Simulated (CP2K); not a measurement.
Band structure of ZrSiS (P4/nmm, 6 atoms in the cell).

```
CELL_PARAMETERS angstrom
      3.55425     0.00000     0.00000
      0.00000     3.55425     0.00000
      0.00000     0.00000     8.11759
ATOMIC_POSITIONS crystal
  Zr 0.00000 0.50000 0.73083
  Zr 0.50000 0.00000 0.26917
  Si 0.00000 0.00000 0.00000
  Si 0.50000 0.50000 0.00000
  S  0.50000 0.00000 0.62254
  S  0.00000 0.50000 0.37746
```

Computed with PBEsol, GPW, DZVP-MOLOPT-PBE-GTH basis, GTH-PBE potentials (POTENTIAL_UZH) (CP2K).

Settings: CUTOFF = 500 Ry; REL_CUTOFF = 40 Ry; SMEAR/METHOD = FERMI_DIRAC; ELECTRONIC_TEMPERATURE = 1160.45 K; KPOINTS/SCHEME = MONKHORST-PACK 6 6 3; GAMMA_CENTERED = T; XC_FUNCTIONAL = PBE:PBESOL; Zr/BASIS_SET = DZVP-MOLOPT-PBE-GTH-q12; Zr/POTENTIAL = GTH-PBE-q12; Si/BASIS_SET = DZVP-MOLOPT-PBE-GTH-q4; Si/POTENTIAL = GTH-PBE-q4; S/BASIS_SET = DZVP-MOLOPT-PBE-GTH-q6; S/POTENTIAL = GTH-PBE-q6; METHOD = GPW.

The starting cell comes from a database of computed structures (which also holds hypothetical and non-ambient phases and stackings), without a prior relaxation at this level. Values carry the incompleteness of an atom-centred basis. The potentials were made for another functional than the one used.

Levels in eV from the Fermi level, bands 19 to 24:
| point | 19 | 20 | 21 | 22 | 23 | 24 |
|---|---|---|---|---|---|---|
| Γ | -2.27 | -2.12 | -2.12 | -1.18 | 0.30 | 0.93 |
| X | -1.85 | -1.85 | -0.62 | -0.62 | 0.74 | 0.74 |
| M | -3.81 | -3.81 | -2.14 | -2.14 | 3.02 | 3.02 |
| Z | -2.66 | -2.54 | -2.04 | -2.04 | 1.27 | 1.29 |
| R | -1.97 | -1.97 | -0.39 | -0.39 | 0.80 | 0.80 |
| A | -3.60 | -3.60 | -2.13 | -2.13 | 1.25 | 1.25 |

Bands cross the Fermi level along this path, so the cell is metallic at this level.

Higher empty bands are left out: an atom-centred basis made for the valence describes them poorly.
